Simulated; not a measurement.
## A series of runs on AgGaS2 (I-42d, 8 atoms in the cell)

```
CELL_PARAMETERS angstrom
     -2.94365     2.94365     5.26382
      2.94365    -2.94365     5.26382
      2.94365     2.94365    -5.26382
ATOMIC_POSITIONS crystal
  Ga 0.50000 0.50000 0.00000
  Ga 0.25000 0.75000 0.50000
  Ag 0.00000 0.00000 0.00000
  Ag 0.75000 0.25000 0.50000
  S  0.87500 0.83500 0.46000
  S  0.16500 0.62500 0.04000
  S  0.37500 0.41500 0.54000
  S  0.58500 0.12500 0.96000
```

Base run A: LDA (PW92), harder PAW files (source: dft) made with PBE, self-consistent single point.

Its settings: basis.ecutwfc = 1020 eV; kpoints.mp_grid.grid = 5 5 5; hamiltonian.xc = lda; hamiltonian.pseudopotentials = {kind: paw, source: dft}; scf.occupations.method = gaussian; scf.occupations.width = 0.02 eV.

The starting cell has typed, rounded lattice constants, without a prior relaxation at this level. Its lattice was rescaled by a random factor within 2.5 % of one. In the base run, with a pressure of about -7 GPa the cell is away from its equilibrium volume at this level. The program's pressure includes its estimate of the finite-basis (Pulay) stress.

ΔF is the free energy per atom less that of run A. 

```csv
run,"scf.mixing.algorithm, scf.mixing.ndim",ΔF (meV/atom),pressure (GPa),largest force (eV/Å),gap on the mesh (eV),iterations
A,"default (the program chose MSR1), default",0.00,-7.00,0.203,0.664,9
B,"anderson, default",0.00,-7.00,0.203,0.664,9
C,"anderson, 20",0.00,-7.00,0.203,0.664,9
D,"broyden, default",0.00,-7.00,0.203,0.664,9
E,"broyden, 12",0.00,-7.00,0.203,0.664,9
F,"msr1, default",0.00,-7.00,0.203,0.664,9
G,"msr1, 3",0.00,-7.00,0.203,0.664,11
```

Runs B, C, D, E, F, G ended on the same solution as A (within 1 meV/atom).

Keys are those of the program.
